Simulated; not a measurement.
Base system: TiAl (space group P4/mmm, No. 123; a = 2.796 Å, c = 4.038 Å; relaxed with 0.1 eV smearing). Axes: x, y, z lie along a, b, c of the conventional cell.

All numbers come from DFT with PBEsol, PAW potentials and a 420 eV plane-wave cutoff, without spin-orbit coupling.

Base values:

* **Shortest interatomic distance**: 279.6 pm

The change: compressive biaxial strain of 3.00 % in the plane normal to [001], as in epitaxy on a mismatched substrate; the out-of-plane cell vector and the atoms relax.

Question: Estimate the resulting in-plane stress and the ratio −ε⊥/ε∥.

Answer: The mean in-plane stress (compression positive) comes out as +5.8 GPa; the ratio −ε⊥/ε∥ amounts to 1.03.

Whether these cells are dynamically stable was not tested. The final runs are not spin-polarised.
